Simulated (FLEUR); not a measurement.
A self-consistent single point of HfSi₂ (Cmcm, 6 atoms in the cell) with FLEUR.

Level of theory: PBE, all-electron FLAPW (FLEUR), scalar-relativistic valence run with FLEUR.

The change in words: lattice scaled by 0.98. Reference geometry:
```xyz
6
Lattice="1.8442 -7.3791 0.0000 1.8442 7.3791 0.0000 0.0000 0.0000 3.6902" Properties=species:S:1:pos:R:3 pbc="T T T"
Hf     1.8442    -5.8186     0.9226
Hf     1.8442     5.8186     2.7677
Si     1.8442     3.6865     0.9226
Si     1.8442    -3.6865     2.7677
Si     1.8442     0.7797     2.7677
Si     1.8442    -0.7797     0.9226
```

Reference input (self-consistent single point, DFT, PBE, all-electron FLAPW (FLEUR), scalar-relativistic valence): Kmax = 3.8 1/bohr; GmaxXC = 15.2 1/bohr; xcFunctional = pbe; jspins = 1; l_soc = F; mode = gauss; fermiSmearingEnergy = 0.00499791 Htr; mesh (inpgen div1-3) = 7 7 7; inpgen gamma flag = false; Gmax = 15.2 1/bohr; numbands = 0; maxIterBroyd = 15. This run's input differs from it in these lines:

```diff
@@ -3,5 +3,5 @@
 &input film=f /
-1.8441770000 -7.3791190000 0.0000000000
-1.8441770000 7.3791190000 0.0000000000
-0.0000000000 0.0000000000 3.6902040000
+1.8072930000 -7.2315370000 0.0000000000
+1.8072930000 7.2315370000 0.0000000000
+0.0000000000 0.0000000000 3.6164000000
 1.8897261246
@@ -47,5 +47,5 @@
          <bravaisMatrix>
-            <row-1>    3.4849894552864540   -13.9445139508322278     0.0000000000000000</row-1>
-            <row-2>    3.4849894552864540    13.9445139508322278     0.0000000000000000</row-2>
-            <row-3>    0.0000000000000000     0.0000000000000000     6.9734749039034183</row-3>
+            <row-1>    3.4152887969067076   -13.6656243899115104     0.0000000000000000</row-1>
+            <row-2>    3.4152887969067076    13.6656243899115104     0.0000000000000000</row-2>
+            <row-3>    0.0000000000000000     0.0000000000000000     6.8340055570034401</row-3>
          </bravaisMatrix>
```

Log, with long lists cut:

```
 Iteration:     1   Distance:       9.13079250 me/bohr^3
 Iteration:     2   Distance:       8.30291250 me/bohr^3
 Iteration:     3   Distance:       4.94740308 me/bohr^3
 Iteration:     4   Distance:       1.33484501 me/bohr^3
 Iteration:     5   Distance:       1.00898648 me/bohr^3
   [... 11 lines left out ...]
 Iteration:    17   Distance:       0.00003769 me/bohr^3
 Iteration:    18   Distance:       0.00001837 me/bohr^3
 Iteration:    19   Distance:       0.00001001 me/bohr^3
 Iteration:    20   Distance:       0.00000573 me/bohr^3
 Reset of history
 Run finished successfully
 Stop message:
   Structural relaxation: new displacements generated

[file out, last iteration]
             iter=     21
[...]
          total density-effective poten   -5.4018043086E+04
          total charge density-energy d   -7.0369647873E+02
 Updated energy parameters for spin:           1
[...]
 fermi energy and band-weighting factors:

[...]
FERMIE:
          first approx. to ef    (T=0)  :   0.435364 htr   (energy of the highest occ. eigenvalue)
          number of occ. states  (T=0)  :       2174
          first approx. to seigv (T=0)  :  -9.759101 htr
          sum of weights of occ. states :  34.000000
          sum of semicore charge        :   0.000000 e
          fermi energy=   0.43467 har   work function= -11.82792 ev
          number of valence electrons=  68.00000
   [... lines left out ...]
          total moment                 =     0.00000
 Direct bandgap for spin            1 :    6.8531004053221656E-003  Htr
   [... lines left out ...]
 -->  1    2.28872  6.22272  1.83876 14.01714   24.37515
 -->  2    0.88092  1.11245  0.11264  0.00902    2.11625
 -->  3    0.90093  1.19410  0.12739  0.01031    2.23436
          total charge for spin  1=   68.000000
          interst. charge =      10.548475
          mt charge=             24.375150    2.116250    2.234363
          total charge  =   68.000000
               n    l     j    energy       weight
   [... 10 lines left out ...]
```

The run converged in 20 iterations. FLEUR gives forces in its relaxation mode, with a further iteration, so its stop message speaks of a relaxation. Against the reference run the total energy goes up by 10.1 meV/atom and the largest force goes from 0.120 to 0.277 eV/Å.

The starting cell comes from a database of computed structures (which also holds hypothetical and non-ambient phases and stackings), without a prior relaxation at this level. Its lattice was rescaled by a random factor within 2.5 % of one. For this run, on top of that: lattice scaled by 0.98. Spin-orbit coupling is off. Values depend on the basis (sphere radii, cutoffs, local orbitals), which need not be converged. The log's line on a gap gives a spacing of levels on this mesh, which the program prints for metals too.

Cost on one core of a shared machine: roughly 10 min.
